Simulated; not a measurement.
Cost and result by functional for the adsorption energy of H on the 1x1 (110) surface of zinc-blende GaP (cut with top plane Ga + P), one in a 2x1 cell, started at the site 'hollow Ga-Ga-P-P', in the program (plane waves, PAW). Single points on the PBE structure, on one kind of machine; costs are rough ratios of the slab run's core time (references not counted) to the cheapest single point. r2SCAN's cost holds its higher cutoff (500 against 420 eV). Differences are taken against r2SCAN for comparison alone: no measured value is at hand, so the table doesn't rank accuracy. The points keep PBE's geometry, so the relaxation of a polaron and the settling of charge on one site are left out.

Host crystal: zinc-blende GaP, with a band gap (PBE, scalar-relativistic without spin-orbit coupling).

Slab: 21 atoms, 8.2 Å thick at the start under the adsorbate (thin: gaps and levels are the slab's own); k 3x4x1, smearing 0.01 eV, dipole-corrected; 8 atoms held, the rest relaxed; start symmetry kept, larger cells not searched; spin-polarised, ending with about 0.8 μB a cell, a value that depends on the mesh; orders that need a larger cell were not tried, no spin-orbit, no U, no dispersion correction. The slab shows no gap over 0.04 eV on its mesh. At the end it is bonded to P. In PBE it is, or lies within 0.03 eV of, the lowest of the starts that converged. These notes are the PBE run's. RPBE: The program's check for a lower electronic state was not made. r2SCAN: The program's check for a lower electronic state was not made. Adsorption energies are against ½ H2(g). A negative adsorption energy means that the adsorbate is more stable on the surface than in its reference.

| functional | relative cost | adsorption energy (eV) | less r2SCAN (eV) |
|---|---|---|---|
| RPBE | 1 | 0.70 | 0.09 |
| r2SCAN | 2 | 0.61 | 0.00 |
| PBE (the relaxed run's value) | – | 0.60 | -0.02 |

The values span 0.11 eV, while the single points' costs differ by a factor of roughly 2. Differences are of unrounded values.

The program is a code for electronic structure.
